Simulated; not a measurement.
Step 24 of a relaxation of a melt-quenched model of amorphous Si16O24C16H40. It is a model cell: composition and starting density were chosen by hand, and all elements were melted together.

```
CELL_PARAMETERS angstrom
     11.31912     0.18132    -0.29651
      0.18132    11.11241     0.53794
     -0.29651     0.53794    11.76296
ATOMIC_POSITIONS crystal
  Si 0.41853 0.31607 0.00090
  Si 0.24813 0.23560 0.08584
  Si 0.41238 0.72334 0.39760
  Si 0.26561 0.96307 0.45156
  Si 0.66631 0.00014 0.88980
  Si 0.67727 0.47620 0.67222
  Si 0.74504 0.17623 0.75708
  Si 0.70099 0.24040 0.00796
  Si 0.86873 0.39059 0.86045
  Si 0.85479 0.81417 0.33173
  Si 0.52452 0.84700 0.56161
  Si 0.78757 0.40716 0.19924
  Si 0.78587 0.77400 0.58183
  Si 0.34409 0.63652 0.15907
  Si 0.62848 0.27056 0.35305
  Si 0.86963 0.38126 0.60631
  O  0.16699 0.85858 0.66995
  O  0.19707 0.76250 0.50820
  O  0.77247 0.88724 0.22705
  O  0.20361 0.10994 0.00968
  O  0.57929 0.98668 0.55156
  O  0.71019 0.15063 0.33396
  O  0.28991 0.17108 0.21359
  O  0.38601 0.69771 0.03640
  O  0.85112 0.63630 0.59147
  O  0.68606 0.65600 0.94016
  O  0.00246 0.93143 0.83170
  O  0.53479 0.48141 0.65194
  O  0.52517 0.80633 0.42218
  O  0.79592 0.83735 0.45064
  O  0.70478 0.11544 0.09723
  O  0.64863 0.76004 0.61541
  O  0.41941 0.68741 0.26435
  O  0.99223 0.86431 0.33070
  O  0.69752 0.39518 0.30403
  O  0.72674 0.35125 0.08545
  O  0.73622 0.32806 0.66097
  O  0.49647 0.12484 0.73327
  O  0.16093 0.05250 0.37475
  O  0.19990 0.67332 0.16001
  C  0.73686 0.49502 0.81745
  C  0.80859 0.23464 0.89322
  C  0.59021 0.13276 0.78966
  C  0.26445 0.80326 0.40629
  C  0.09779 0.20440 0.71843
  C  0.07826 0.31128 0.75865
  C  0.19912 0.00042 0.05627
  C  0.20351 0.86287 0.57596
  C  0.79134 0.91227 0.10828
  C  0.06695 0.92455 0.91026
  C  0.78816 0.53292 0.56601
  C  0.38331 0.42966 0.87384
  C  0.70929 0.58119 0.88074
  C  0.13579 0.90994 0.00786
  C  0.97076 0.39409 0.73501
  C  0.69156 0.99804 0.05504
  H  0.70269 0.11916 0.25896
  H  0.17949 0.15168 0.74192
  H  0.45689 0.48982 0.86010
  H  0.14577 0.34375 0.81683
  H  0.86264 0.68209 0.31836
  H  0.24300 0.97848 0.14087
  H  0.56607 0.26207 0.96515
  H  0.35555 0.50321 0.16615
  H  0.83632 0.13305 0.68101
  H  0.46952 0.38474 0.09494
  H  0.75143 0.53790 0.47696
  H  0.03420 0.16497 0.66142
  H  0.88323 0.17475 0.92957
  H  0.33268 0.30798 0.48376
  H  0.36368 0.38761 0.79498
  H  0.04335 0.81639 0.38913
  H  0.59440 0.89001 0.87640
  H  0.93442 0.43142 0.96221
  H  0.35370 0.29114 0.54500
  H  0.36611 0.04463 0.45659
  H  0.45064 0.75384 0.03578
  H  0.87718 0.95602 0.09547
  H  0.99821 0.48896 0.72667
  H  0.08874 0.01137 0.35394
  H  0.85786 0.84193 0.66049
  H  0.53611 0.03901 0.59766
  H  0.62046 0.27780 0.47707
  H  0.50948 0.27394 0.29186
  H  0.15069 0.61063 0.19253
  H  0.90237 0.34058 0.23144
  H  0.79049 0.82718 0.06455
  H  0.30709 0.48706 0.89187
  H  0.49721 0.53408 0.58814
  H  0.60886 0.96264 0.08974
  H  0.41648 0.60493 0.47187
  H  0.13957 0.81848 0.05286
  H  0.90762 0.30400 0.51753
  H  0.23248 0.14163 0.26954
  H  0.20806 0.79210 0.32952
  H  0.80541 0.53732 0.16699
```

Calculation: PBE, scalar-relativistic without spin-orbit coupling (plane waves to 420 eV, PAW). Sampling: the zone centre alone; Fermi-Dirac width 0.02 eV; no spin polarisation.

### Question
List the forces that the calculation returns.

### Answer

```json
[
 {"atom": "Si1", "Fx": "-0.07", "Fy": "0.12", "Fz": "0.08"},
 {"atom": "Si2", "Fx": "0.07", "Fy": "0.04", "Fz": "-0.11"},
 {"atom": "Si3", "Fx": "-0.02", "Fy": "-0.03", "Fz": "0.03"},
 {"atom": "Si4", "Fx": "-0.01", "Fy": "-0.03", "Fz": "0.06"},
 {"atom": "Si5", "Fx": "-0.05", "Fy": "-0.03", "Fz": "-0.14"},
 {"atom": "Si6", "Fx": "0.04", "Fy": "0.00", "Fz": "-0.01"},
 {"atom": "Si7", "Fx": "0.04", "Fy": "0.02", "Fz": "-0.01"},
 {"atom": "Si8", "Fx": "-0.02", "Fy": "-0.16", "Fz": "0.14"},
 {"atom": "Si9", "Fx": "0.00", "Fy": "-0.04", "Fz": "0.00"},
 {"atom": "Si10", "Fx": "-0.19", "Fy": "0.00", "Fz": "-0.13"},
 {"atom": "Si11", "Fx": "-0.03", "Fy": "0.02", "Fz": "-0.03"},
 {"atom": "Si12", "Fx": "-0.06", "Fy": "0.01", "Fz": "0.03"},
 {"atom": "Si13", "Fx": "-0.09", "Fy": "0.11", "Fz": "-0.05"},
 {"atom": "Si14", "Fx": "-0.07", "Fy": "-0.14", "Fz": "0.07"},
 {"atom": "Si15", "Fx": "-0.01", "Fy": "-0.07", "Fz": "-0.05"},
 {"atom": "Si16", "Fx": "0.00", "Fy": "0.00", "Fz": "-0.01"},
 {"atom": "O17", "Fx": "-0.06", "Fy": "-0.03", "Fz": "0.06"},
 {"atom": "O18", "Fx": "0.02", "Fy": "0.00", "Fz": "-0.03"},
 {"atom": "O19", "Fx": "0.30", "Fy": "0.07", "Fz": "0.06"},
 {"atom": "O20", "Fx": "0.04", "Fy": "0.00", "Fz": "-0.05"},
 {"atom": "O21", "Fx": "0.14", "Fy": "-0.22", "Fz": "-0.15"},
 {"atom": "O22", "Fx": "-0.04", "Fy": "0.07", "Fz": "-0.09"},
 {"atom": "O23", "Fx": "0.07", "Fy": "-0.07", "Fz": "0.03"},
 {"atom": "O24", "Fx": "0.28", "Fy": "0.36", "Fz": "-0.01"},
 {"atom": "O25", "Fx": "0.02", "Fy": "0.00", "Fz": "0.00"},
 {"atom": "O26", "Fx": "-0.01", "Fy": "-0.02", "Fz": "0.00"},
 {"atom": "O27", "Fx": "-0.40", "Fy": "0.08", "Fz": "-0.55"},
 {"atom": "O28", "Fx": "-0.01", "Fy": "-0.03", "Fz": "0.00"},
 {"atom": "O29", "Fx": "-0.01", "Fy": "-0.05", "Fz": "-0.02"},
 {"atom": "O30", "Fx": "0.05", "Fy": "-0.07", "Fz": "0.06"},
 {"atom": "O31", "Fx": "0.05", "Fy": "0.16", "Fz": "-0.15"},
 {"atom": "O32", "Fx": "0.12", "Fy": "-0.05", "Fz": "0.01"},
 {"atom": "O33", "Fx": "0.03", "Fy": "0.11", "Fz": "-0.06"},
 {"atom": "O34", "Fx": "0.06", "Fy": "-0.05", "Fz": "0.11"},
 {"atom": "O35", "Fx": "0.00", "Fy": "-0.03", "Fz": "0.00"},
 {"atom": "O36", "Fx": "0.05", "Fy": "0.01", "Fz": "0.00"},
 {"atom": "O37", "Fx": "-0.04", "Fy": "0.02", "Fz": "-0.01"},
 {"atom": "O38", "Fx": "-0.01", "Fy": "0.00", "Fz": "-0.01"},
 {"atom": "O39", "Fx": "0.06", "Fy": "0.06", "Fz": "0.06"},
 {"atom": "O40", "Fx": "-0.01", "Fy": "-0.02", "Fz": "-0.04"},
 {"atom": "C41", "Fx": "0.03", "Fy": "-0.08", "Fz": "-0.09"},
 {"atom": "C42", "Fx": "0.02", "Fy": "0.03", "Fz": "-0.04"},
 {"atom": "C43", "Fx": "0.01", "Fy": "-0.01", "Fz": "0.03"},
 {"atom": "C44", "Fx": "0.02", "Fy": "-0.01", "Fz": "0.01"},
 {"atom": "C45", "Fx": "0.03", "Fy": "-0.03", "Fz": "0.04"},
 {"atom": "C46", "Fx": "-0.06", "Fy": "-0.01", "Fz": "0.08"},
 {"atom": "C47", "Fx": "-0.25", "Fy": "0.01", "Fz": "-0.10"},
 {"atom": "C48", "Fx": "0.05", "Fy": "0.04", "Fz": "-0.10"},
 {"atom": "C49", "Fx": "0.02", "Fy": "-0.15", "Fz": "-0.17"},
 {"atom": "C50", "Fx": "0.46", "Fy": "-0.05", "Fz": "0.61"},
 {"atom": "C51", "Fx": "0.00", "Fy": "-0.02", "Fz": "0.01"},
 {"atom": "C52", "Fx": "0.01", "Fy": "-0.03", "Fz": "0.04"},
 {"atom": "C53", "Fx": "-0.06", "Fy": "0.15", "Fz": "0.10"},
 {"atom": "C54", "Fx": "0.03", "Fy": "-0.01", "Fz": "0.00"},
 {"atom": "C55", "Fx": "0.00", "Fy": "0.02", "Fz": "-0.01"},
 {"atom": "C56", "Fx": "-0.14", "Fy": "-0.19", "Fz": "0.22"},
 {"atom": "H57", "Fx": "0.03", "Fy": "0.00", "Fz": "0.11"},
 {"atom": "H58", "Fx": "0.02", "Fy": "0.00", "Fz": "0.00"},
 {"atom": "H59", "Fx": "0.05", "Fy": "0.00", "Fz": "-0.02"},
 {"atom": "H60", "Fx": "0.05", "Fy": "0.03", "Fz": "-0.01"},
 {"atom": "H61", "Fx": "-0.01", "Fy": "0.07", "Fz": "-0.04"},
 {"atom": "H62", "Fx": "0.07", "Fy": "-0.08", "Fz": "0.02"},
 {"atom": "H63", "Fx": "-0.01", "Fy": "0.02", "Fz": "0.02"},
 {"atom": "H64", "Fx": "-0.02", "Fy": "0.06", "Fz": "0.04"},
 {"atom": "H65", "Fx": "-0.01", "Fy": "-0.01", "Fz": "0.02"},
 {"atom": "H66", "Fx": "0.00", "Fy": "-0.08", "Fz": "-0.10"},
 {"atom": "H67", "Fx": "-0.01", "Fy": "0.01", "Fz": "-0.01"},
 {"atom": "H68", "Fx": "-0.01", "Fy": "0.00", "Fz": "-0.06"},
 {"atom": "H69", "Fx": "0.00", "Fy": "0.01", "Fz": "0.02"},
 {"atom": "H70", "Fx": "0.00", "Fy": "-0.01", "Fz": "0.04"},
 {"atom": "H71", "Fx": "-0.01", "Fy": "-0.02", "Fz": "-0.03"},
 {"atom": "H72", "Fx": "-0.06", "Fy": "0.08", "Fz": "-0.09"},
 {"atom": "H73", "Fx": "0.03", "Fy": "0.06", "Fz": "0.02"},
 {"atom": "H74", "Fx": "0.00", "Fy": "0.01", "Fz": "0.00"},
 {"atom": "H75", "Fx": "0.00", "Fy": "0.01", "Fz": "-0.04"},
 {"atom": "H76", "Fx": "-0.02", "Fy": "-0.02", "Fz": "0.01"},
 {"atom": "H77", "Fx": "-0.27", "Fy": "-0.36", "Fz": "-0.01"},
 {"atom": "H78", "Fx": "-0.18", "Fy": "-0.19", "Fz": "0.06"},
 {"atom": "H79", "Fx": "-0.01", "Fy": "0.02", "Fz": "-0.01"},
 {"atom": "H80", "Fx": "-0.07", "Fy": "-0.05", "Fz": "0.00"},
 {"atom": "H81", "Fx": "-0.03", "Fy": "-0.03", "Fz": "-0.02"},
 {"atom": "H82", "Fx": "-0.13", "Fy": "0.22", "Fz": "0.19"},
 {"atom": "H83", "Fx": "-0.01", "Fy": "0.00", "Fz": "0.02"},
 {"atom": "H84", "Fx": "0.08", "Fy": "-0.02", "Fz": "0.03"},
 {"atom": "H85", "Fx": "0.03", "Fy": "0.02", "Fz": "-0.01"},
 {"atom": "H86", "Fx": "0.01", "Fy": "0.01", "Fz": "0.01"},
 {"atom": "H87", "Fx": "0.02", "Fy": "0.37", "Fz": "0.26"},
 {"atom": "H88", "Fx": "-0.02", "Fy": "-0.03", "Fz": "0.00"},
 {"atom": "H89", "Fx": "0.00", "Fy": "0.01", "Fz": "0.00"},
 {"atom": "H90", "Fx": "0.08", "Fy": "0.07", "Fz": "-0.10"},
 {"atom": "H91", "Fx": "-0.01", "Fy": "0.02", "Fz": "-0.01"},
 {"atom": "H92", "Fx": "0.02", "Fy": "0.02", "Fz": "-0.04"},
 {"atom": "H93", "Fx": "0.00", "Fy": "-0.01", "Fz": "0.01"},
 {"atom": "H94", "Fx": "-0.04", "Fy": "-0.01", "Fz": "0.06"},
 {"atom": "H95", "Fx": "0.01", "Fy": "0.03", "Fz": "-0.02"},
 {"atom": "H96", "Fx": "-0.02", "Fy": "0.00", "Fz": "0.00"}
]
```
(forces in eV/Å)
